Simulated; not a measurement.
# Mg on the 1x1 (110) surface of bcc Mo, one in a 2x1 cell, started at the site 'hollow Mo-Mo-Mo'

The numbers are results of PBE (plane waves to 420 eV, PAW), not measurements.

Set-up: 9 atoms, 6.5 Å thick at the start under the adsorbate (thin: gaps and levels are the slab's own); mesh 6x12x1; 0.1 eV smearing; dipole correction on; 4 atoms held, the rest relaxed; no symmetry held; no spin, no spin-orbit, no U, no dispersion correction. At the end it is bonded to 4 Mo, two of them somewhat farther off than the nearest two. The Mg atoms stand in close rows along the short side of the cell, so the adsorption energy includes their interaction. In PBE it is, or lies within 0.03 eV of, the lowest of the starts that converged.

```
Property                                                                                                                                         Result
--------------------------------------------------------------------------------------  ---------------------------------------------------------------
adsorption energy against an atom of hcp Mg                                                                                                    -0.31 eV
work function of the top face                                                                                                                   3.55 eV
change of the work function                                                                                                                    -1.04 eV
change of the step from the bottom to the top vacuum level, against the clean slab                                                             -0.99 eV
energy released by relaxation                                                                                                                  0.091 eV
height of the binding atom over the mean of the host atoms within 0.3 Å of the top one                                                          2.326 Å
nearest host atoms of the binding atom                                                                                       Mo at 2.84 Å, Mo at 2.84 Å
largest move of a host atom                                                                                                                      0.06 Å
note                                                                                    in the relaxation the adsorbate left its starting site by 0.6 Å
cost                                                                                                                             roughly 7 core-minutes
```

A negative adsorption energy means that the adsorbate is more stable on the surface than in its reference.
